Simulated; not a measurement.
## F on a O site (middle of the slab) in a 2x1 cell of the 1x1 (100) surface of monoclinic HfO2 (cut with top plane 2 O)

Host crystal: monoclinic HfO2, with a band gap (PBE, scalar-relativistic without spin-orbit coupling).

Computed with PBE (plane waves to 420 eV, PAW).

Model: 48-atom slab, 9.3 Å thick at the start (thin: gaps and levels are the slab's own), 2x4x1 mesh, Fermi-Dirac 0.01 eV, dipole correction, 4 atoms held, the rest relaxed; no symmetry held; spin-polarised, ending with about 0.2 μB a cell, a value that depends on the mesh; orders that need a larger cell were not tried, no spin-orbit, no U. The slab shows no gap over 0.04 eV on its mesh.

```yaml
formation energy against ½ F2(g), ½ O2(g): 1.36 eV
change_of_the_step_from_the_bottom_to_the_top_vacuum_level_against_the_clean_slab: -0.036 eV
energy_released_by_relaxation: 0.88 eV
largest_move_of_a_host_atom: 0.21 Å
```
